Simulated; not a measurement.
```xyz
20
Lattice="3.8123 0.0000 0.0000 0.0000 3.8123 0.0000 0.0000 0.0000 15.5303" Properties=species:S:1:pos:R:3 pbc="T T T"
Sr     0.0000     0.0000    -0.1666
O      1.9062     1.9062     0.0281
Ti     1.9062     1.9062     1.9116
O      1.9062     0.0000     2.1015
O      0.0000     1.9062     2.1015
La     0.0000     0.0000     4.0520
O      1.9062     1.9062     4.0100
Al     1.9062     1.9062     5.9330
O      1.9062     0.0000     5.9015
O      0.0000     1.9062     5.9015
La     0.0000     0.0000     7.8745
O      1.9062     1.9062     7.8226
Al     1.9062     1.9062     9.7462
O      1.9062     0.0000     9.7177
O      0.0000     1.9062     9.7177
La     0.0000     0.0000    11.6927
O      1.9062     1.9062    11.6384
Al     1.9062     1.9062    13.5504
O      1.9062     0.0000    13.5354
O      0.0000     1.9062    13.5354
```

All values below come from PBE (plane waves to 420 eV, PAW). Spin–orbit coupling is left out; the runs are not spin-polarised. Its k-point mesh 10×10×3, Fermi–Dirac width 0.05 eV.

Problem. This cell holds two materials in layers. Name them, and give the strain, in plane and along the normal, that the bulk of the Ti-bearing one takes when held on this in-plane lattice.

Solution. A (001) superlattice of 1 unit cells of SrTiO3 and 3 of LaAlO3 (both in the cubic perovskite type), in-plane lattice that of LaAlO3; the cell holds Sr1O12Ti1La3Al3 (LaAlO3 held in this type, which need not be the stable form; untilted, as the cell's symmetry holds it, where a distortion can lie lower).
- strain of bulk SrTiO3 held on this lattice, in plane and along the normal = -3.15 %, then +2.21 %
